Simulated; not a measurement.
# Ir-slab (√7×√7) on hBN (3×3), started at antiparallel, no shift (layers strained to one cell); the local minimum reached from a spacing of 2.1 Å, and another start can end elsewhere

The numbers are results of PBE+D3(BJ) (plane waves to 420 eV, PAW), not measurements. Scalar-relativistic, without spin–orbit coupling. Its k-point mesh 5×5×1, Fermi–Dirac width 0.05 eV. A dipole correction is on.

- gap between facing atomic planes = 3.23 Å
- step of the vacuum level across the stack (top less bottom) = +0.94 eV
- interaction energy of the frozen layers = -32.1 meV/Å²
- interaction energy without the D3 term at this geometry = +4.6 meV/Å²
- work functions of the lower and upper faces = 4.50 and 5.45 eV
- electron and hole barriers of hBN, by shifting the isolated sheet's edges rigidly with the potential inside it = 3.25 and 1.42 eV
- work function of the free Ir-slab face = 5.45 eV
- electron barrier by the Schottky–Mott rule, from the layers frozen as in the stack = 4.36 eV

```
Ir28B9N9
1.0
    7.52646     0.00000     0.00000
   -3.76323     6.51810     0.00000
    0.00000     0.00000    27.75100
B N Ir
9 9 28
Direct
  0.11080   0.22186   0.31951
  0.11082   0.55565   0.32080
  0.11106   0.88920   0.31951
  0.44435   0.22207   0.31942
  0.44435   0.55517   0.32080
  0.44483   0.88918   0.32080
  0.77793   0.22228   0.31942
  0.77772   0.55565   0.31942
  0.77814   0.88894   0.31951
  0.22217   0.11119   0.31848
  0.22180   0.44432   0.32075
  0.22251   0.77820   0.32075
  0.55576   0.11110   0.31910
  0.55533   0.44424   0.31910
  0.55568   0.77749   0.32075
  0.88881   0.11097   0.31848
  0.88890   0.44467   0.31910
  0.88903   0.77783   0.31848
  0.00000   0.00000   0.43747
  0.14427   0.42809   0.43709
  0.28382   0.85573   0.43709
  0.42913   0.28548   0.43735
  0.57191   0.71618   0.43709
  0.71452   0.14365   0.43735
  0.85635   0.57087   0.43735
  0.80899   0.76144   0.51374
  0.95245   0.19101   0.51374
  0.09518   0.61834   0.51380
  0.23856   0.04755   0.51374
  0.38166   0.47684   0.51380
  0.52316   0.90482   0.51380
  0.66667   0.33333   0.51392
  0.76190   0.95238   0.59096
  0.90476   0.38095   0.59105
  0.04762   0.80952   0.59096
  0.19048   0.23810   0.59096
  0.33333   0.66667   0.59102
  0.47619   0.09524   0.59105
  0.61905   0.52381   0.59105
  0.00000   0.00000   0.66751
  0.14286   0.42857   0.66754
  0.28571   0.85714   0.66754
  0.42857   0.28571   0.66757
  0.57143   0.71429   0.66754
  0.71429   0.14286   0.66757
  0.85714   0.57143   0.66757
```
